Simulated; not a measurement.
Base system: CdSiP$_{2}$ in the chalcopyrite structure (space group I-42d, No. 122).

```yaml
crystal:
  lattice:
    - [-2.82216, 2.82216, 5.25016]
    - [2.82216, -2.82216, 5.25016]
    - [2.82216, 2.82216, -5.25016]
  atoms:
    - { symbol: Cd, position: [0.75000, 0.25000, 0.50000] }
    - { symbol: Cd, position: [0.00000, 0.00000, 0.00000] }
    - { symbol: Si, position: [0.25000, 0.75000, 0.50000] }
    - { symbol: Si, position: [0.50000, 0.50000, 0.00000] }
    - { symbol: P, position: [0.16769, 0.12500, 0.54269] }
    - { symbol: P, position: [0.58231, 0.62500, 0.45731] }
    - { symbol: P, position: [0.37500, 0.83231, 0.95731] }
    - { symbol: P, position: [0.87500, 0.41769, 0.04269] }
```

Cartesian axes are those of the cell as printed.

All numbers come from PBEsol (PAW, no spin-orbit coupling), earlier PAW set.

The change: uniaxial strain ε_zz = −0.60 %, all other strain components held at zero, atoms relaxed at fixed cell.

Problem. Predict the stress tensor and what it implies for the stiffness.

Solution. Stress of the strained cell less that of the base (GPa, compression positive):
```
   0.41    0.00    0.00
   0.00    0.41    0.00
   0.00    0.00    0.66
```

Then −Δσ_ii/ε with ε = -0.0060 gives relaxed-ion elastic constants: C33 ≈ 110 GPa, C13 ≈ 68 GPa and C23 ≈ 68 GPa.

Whether these cells are dynamically stable was not tested.
